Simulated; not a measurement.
Consider this model of amorphous Si₄₅O₁₈N₄₈.

```xyz
111
Lattice="11.3505 0.1338 0.1146 0.1338 11.8010 0.0495 0.1146 0.0495 11.0389" Properties=species:S:1:pos:R:3 pbc="T T T"
Si    10.5606     5.8214     7.9357
Si     7.3229    10.8729     8.9803
Si     2.0588     9.7054     7.3701
Si     3.8050     5.8894     0.5870
Si     5.7115     0.2992     4.2589
Si    10.2231     5.9228    11.0650
Si     4.7965     0.8102     1.4368
Si     6.6288     5.5297    10.3843
Si     0.6958     0.7722     7.0180
Si     1.6857    10.3232     1.2391
Si     7.3085    10.7546     1.9811
Si     4.7129     9.8326     0.5244
Si     3.3451     3.6767     2.7294
Si     4.6330     6.9262     6.5614
Si     6.7039     4.9877     7.2949
Si     7.8883     1.3624     8.7094
Si     2.5771     2.1959     9.1115
Si     8.1479     3.8510     1.2436
Si     3.6832     6.3428     4.3036
Si     9.0353     4.2963     9.3306
Si     0.9613    10.4958     9.4495
Si    10.6036     8.0141     1.0394
Si     7.6326     8.6266    11.0478
Si     4.0248     5.2802     8.8504
Si     2.9666     7.9653     9.8558
Si     5.5751     9.0427     8.8485
Si     1.0292     0.8209     0.5344
Si     9.1971     1.1733     0.9559
Si     1.9731     6.8080     7.1446
Si     7.8523     9.8988     4.9783
Si     8.9792     6.7632     5.7529
Si     6.8212     6.9805     4.7286
Si     7.3964     2.4716     5.7842
Si     9.6796     3.9572     4.1038
Si     8.9366     6.0047     2.9642
Si     5.0614    10.1345     6.5679
Si    10.1981     2.9867     6.6120
Si     4.9702     0.2613     9.4346
Si    10.0324    10.3322     0.5116
Si     9.0220     0.1895     6.8839
Si     3.3243     7.8234     1.8749
Si     0.9584     2.5027     4.4883
Si     2.8907     0.1153     5.2763
Si     6.4144     6.3228     1.6654
Si     3.1796     3.1755     0.1850
O      1.5120     8.3400     6.6548
O      0.7948     5.7526     7.4531
O      6.6871     1.6018     4.5794
O      3.8123     1.1272     8.7273
O     11.4863     7.1087    10.9675
O      2.7307     7.3200     3.3284
O      9.9697     7.0352     6.9732
O      8.0043    10.2499     3.3753
O      8.6358     2.5630     9.4403
O      8.9950    10.8079     5.7985
O      0.3225     3.2675     5.8504
O     10.7461    10.5612    10.0273
O      1.4043     1.8871     8.0444
O     10.9387     2.9650     3.6587
O      6.4294     3.5449     6.5377
O      4.0507     4.8647     3.6749
O      1.6472    11.8092     2.0269
O      7.9945     2.1932     1.2533
N      2.6505     7.1841     0.3815
N      1.7454    11.2275    10.7511
N      8.9426     3.1194     5.3958
N      3.2943     9.5371     1.5953
N      8.7162     4.2970     2.7589
N     11.4446     9.5528     1.4259
N      7.7191     1.3443     6.9917
N      9.8330     5.9953     9.4250
N      1.0132    11.0210     7.7716
N      5.5694    10.7609     8.2467
N      2.9935     4.5222     1.2086
N      9.4264     4.3473    11.0966
N      9.7323     5.7991     4.4867
N      7.3481     4.8754     8.9504
N      5.1550     7.1017     4.8947
N      5.1168     5.5888     7.5385
N      5.9439     0.0849     2.4810
N      5.1054     8.4906     7.2665
N      8.8113    11.5115     8.5571
N      9.1538     8.8618     0.4747
N      1.4000     0.8966     5.4172
N      9.8789     6.5747     1.6794
N      4.6160    11.5608     0.1260
N      7.3014     6.6419     3.0899
N     10.3845     1.2710     6.9534
N      4.7536     6.7972     1.7585
N      4.1866     2.3756     1.4764
N      4.5206     8.8612    10.1526
N     10.7558     1.2839     0.6793
N      9.9504     4.1755     7.8111
N      3.3482    10.5204     6.3630
N      3.0745     6.3853     5.9288
N      6.6196     0.6534     9.6364
N      6.4253     9.5786     1.0381
N      6.2204    10.6030     5.3241
N      8.0526     8.2064     5.1808
N      3.3934     3.7131     9.4236
N      7.2163     9.2214     9.4354
N      2.2411     2.8967     3.5953
N      2.0124     9.1695     9.0609
N      8.7361    11.3943     1.0949
N      7.0553     6.9628     0.1411
N      2.9754     6.7135     8.6160
N      6.6511     4.6811     0.9461
N      2.0934     2.0884    10.7867
N      7.4430     6.0014     6.0951
N      4.9049     5.6833    10.2514
N      4.1024     0.6436     4.3747
```

Method: PBE, scalar-relativistic without spin-orbit coupling (plane waves to 420 eV, PAW).

A CHGNet melt-quench gave the starting glass, which DFT then relaxed. O and N atoms were pushed apart under 1.9 Å during the dynamics, to hinder bonds among them. The hot cell started wider than the set density and was brought back towards it in steps. It is the lowest in DFT energy of 4 quenches. It is a model cell: composition and starting density were chosen by hand, and all elements were melted together. No dispersion term was used. A short ab initio anneal came between quench and relaxation. Its density started from a set value of 2.46 and ended at 2.50 g/cm³. The simulated quench (nominally 150 K/ps over its main leg) is rapid and tends to freeze in more defects than a deposited or slowly cooled glass has. Values belong to this one cell and scatter from quench to quench. Volume and shape were free in the relaxation.

Cut-offs for bonds: Si-Si 2.60 Å, Si-O 1.94 Å, Si-N 2.10 Å, O-O 1.58 Å, O-N 1.64 Å, N-N 1.70 Å. Two cations that share two anions don't count as bonded, nor two that share one unless they lie closer than Si-Si 2.38 Å.

### Question
Give the coordination numbers, mean bond lengths and angles.

### Answer

Mean coordination of Si by anions: 3.96 (3 with 3, 41 with 4, 1 with 5)
Mean coordination of O: 2.00 (18 with 2)
Mean coordination of N: 2.96 (3 with 2, 44 with 3, 1 with 4)
Mean Si-N bond: 1.754 Å (spread 0.060 Å, 142 counted)
Mean Si-O bond: 1.657 Å (spread 0.038 Å, 36 counted)
Bond angle at Si: mean 109.6°, spread 13.2°
Bond angle at O: mean 129.4°, spread 16.4°
Bond angle at N: mean 116.8°, spread 19.2°

### Question
Which atoms depart from the most common coordination of their element?

### Answer
Si7 has 3 (N90 1.68 Å, N80 1.71 Å, N86 1.75 Å); Si20 has 5 (N93 1.78 Å, O54 1.78 Å, N75 1.81 Å, N77 1.82 Å, N71 1.88 Å); Si28 has 3 (N92 1.59 Å, O63 1.60 Å, N104 1.69 Å); Si43 has 3 (N111 1.60 Å, N84 1.69 Å, N94 1.77 Å); N73 has 4 (Si26 1.82 Å, Si38 1.86 Å, Si36 1.86 Å, Si2 1.90 Å); N92 has 2 (Si28 1.59 Å, Si27 1.66 Å); N102 has 2 (Si13 1.61 Å, Si42 1.61 Å); N111 has 2 (Si43 1.60 Å, Si5 1.65 Å).

### Question
List the pairs of like atoms that count as bonded by the rules above.

### Answer
There are none by these rules.
